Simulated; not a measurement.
# What tensor shear ε_yz = −1.26 % does to BeSe

Base system: BeSe in the zinc blende structure (space group F-43m, No. 216; a = 5.178 Å). Axes: x, y, z lie along the cube axes.

Perturbation: tensor shear ε_yz = −1.26 % (engineering shear γ = -0.0252), atoms relaxed at fixed cell.

The values are results of Kohn–Sham DFT with the PBE functional, run with PAW and 420 eV plane waves, no SOC, not measurements. Γ-centred 11×11×11 mesh, Fermi–Dirac width 0.05 eV.

The volume per atom is still 17.35 Å³ and the shortest interatomic distance decreases by 1.1 pm, from 224.2 pm to 223.1 pm. The energy rises by 2.3 meV/atom and the band gap decreases by 0.115 eV, from 2.67 eV to 2.56 eV. The gap character comes out as indirect, Γ → X and the smallest direct gap decreases by 0.146 eV (4.22 eV → 4.08 eV). The valence-band top at Γ (three highest levels, from the VBM) goes from 0.00, 0.00, 0.00 eV to 0.00, -0.10, -0.18 eV and the stress (xx, yy, zz, yz, xz, xy; compression positive) amounts to (0.00, 0.05, 0.05, 1.66, 0.00, 0.00) GPa.

Final structure:

```
CELL_PARAMETERS angstrom
      0.00000     2.55627     2.55627
      2.58889    -0.03262     2.58889
      2.58889     2.58889    -0.03262
ATOMIC_POSITIONS crystal
  Se 0.75131 0.74869 0.74869
  Be 0.99869 0.00131 0.00131
```

The cells carry an imposed strain or load. Whether these cells are dynamically stable was not tested. Labels are those of the standard path for the cell's own space group.
